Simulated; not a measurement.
**Relaxation of the atoms of the (110) slab of Ni3Al (cut from a parent of space group no. 221; 8 atoms in the cell) at several settings**

```xyz
8
Lattice="3.5700 0.0000 0.0000 0.0000 5.0487 0.0000 0.0000 0.0000 19.7865" Properties=species:S:1:pos:R:3 pbc="T T T"
Al     0.0000     3.1555     9.2621
Al     0.0000     0.6311    11.7865
Ni     1.7850     1.8933     8.0000
Ni     1.7850     4.4176     8.0000
Ni     0.0000     0.6311     9.2621
Ni     1.7850     4.4176    10.5243
Ni     1.7850     1.8933    10.5243
Ni     0.0000     3.1555    11.7865
```
Moments meant for the start (each program seeds them in its own way; μB, in the order of the atoms Al Al Ni Ni Ni Ni Ni Ni): 0.0 0.0 2.0 2.0 2.0 2.0 2.0 2.0.

Base: the program with PBEsol, default PAW files made with PBE. Its settings: basis.ecutwfc = 420 eV; kpoints.mp_grid.grid = 4 3 1; hamiltonian.xc = pbesol; hamiltonian.pseudopotentials = {kind: paw} (the program's default PAW files); magnetization.spin_polarized = true; scf.occupations.method = cold; scf.occupations.width = 0.05 eV.

Each line gives the change from the base single point and the result:

- relax: default → atoms: pressure averaged over the cell with its vacuum -1.96 GPa; largest force (vector length) 0.005 eV/Å; relaxation steps 5; free energy against the base single point -41.7 meV/atom.
- atoms moved at random; relax: default → atoms; relax.f_tol: default → 0.005 eV/Å: pressure averaged over the cell with its vacuum -1.96 GPa; relaxation steps 6; free energy against the base single point -41.7 meV/atom.
- atoms moved at random; relax: default → atoms; relax.f_tol: default → 0.1 eV/Å: pressure averaged over the cell with its vacuum -1.95 GPa; largest force (vector length) 0.034 eV/Å; relaxation steps 4; free energy against the base single point -41.6 meV/atom.

The starting cell has typed, rounded lattice constants, without a prior relaxation at this level. The slab is cut from that crystal, and its faces are unrelaxed in the base single point only; the listed runs relax the atoms in the fixed cell. The moments shrank to a small part of their start, to about 2.0 μB per cell in all: Ni3Al is a weak itinerant ferromagnet, and the 2 μB set on each Ni atom was only a high starting guess. The two faces of this cut differ, and no dipole correction was used. In the base run, forces exceed 1 eV/Å. Without a gap this mesh is coarse (it stands for a supercell whose shortest in-plane vector is 14 Å).

These are the values that this program gave, and no reference: magnetic slabs can end in a higher state.

Keys are those of the program.
